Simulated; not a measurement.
**ZnS, response to strain**

The reference is ZnS in the zinc blende structure (space group F-43m, No. 216; a = 5.443 Å). Axes: x, y, z lie along the cube axes.

Strains are applied to the cell and any free atomic positions relax; under biaxial strain the out-of-plane vector relaxes too; under stress the whole cell relaxes.

All numbers come from plane-wave PAW DFT at the PBE level (unnamed code 420 eV), scalar-relativistic without spin-orbit coupling, earlier PAW set.

Notes on the quantities. energy relative to the base: free energy F; pressure: mean of the normal stresses, compression positive.

| case | volume per atom | energy relative to the base | band gap | space group | pressure |
|---|---|---|---|---|---|
| base | 20.16 Å³ | 0 meV/atom | 2.01 eV | F-43m (No. 216) | 0.01 GPa |
| biaxial strain −0.83 %, plane normal [001], relaxed out of plane | 20.02 Å³ | +0.8 meV/atom | 2.02 eV | I-4m2 (No. 119) | 0.50 GPa |
| biaxial strain −4.52 %, plane normal [110], relaxed out of plane | 19.06 Å³ | +36 meV/atom | 1.96 eV | Imm2 (No. 44) | 4.26 GPa |
| biaxial strain +1.49 %, plane normal [111], relaxed out of plane | 20.59 Å³ | +4.0 meV/atom | 1.84 eV | R3m (No. 160) | -1.39 GPa |
| isotropic strain −5.42 % | 17.06 Å³ | +140 meV/atom | 2.75 eV | F-43m (No. 216) | 16.86 GPa |
| uniaxial strain ε_zz = −0.18 % | 20.13 Å³ | 0.0 meV/atom | 2.01 eV | I-4m2 (No. 119) | 0.13 GPa |
| tensor shear ε_xz = +0.48 % | 20.16 Å³ | +0.3 meV/atom | 1.99 eV | Imm2 (No. 44) | 0.01 GPa |
| tensor shear ε_xy = −1.38 % | 20.16 Å³ | +2.2 meV/atom | 1.93 eV | Imm2 (No. 44) | 0.02 GPa |
| tensor shear ε_xz = −0.79 % | 20.16 Å³ | … | … | Imm2 (No. 44) | 0.01 GPa |
| uniaxial stress, 0.5 GPa tension along x | 20.21 Å³ | +0.3 meV/atom | 1.99 eV | I-4m2 (No. 119) | – |

Problem. What belongs in the blanks?

Solution. 
- tensor shear ε_xz = −0.79 %, energy relative to the base: +0.7 meV/atom
- tensor shear ε_xz = −0.79 %, band gap: 1.97 eV

Stability under load was not tested beyond the relaxation.
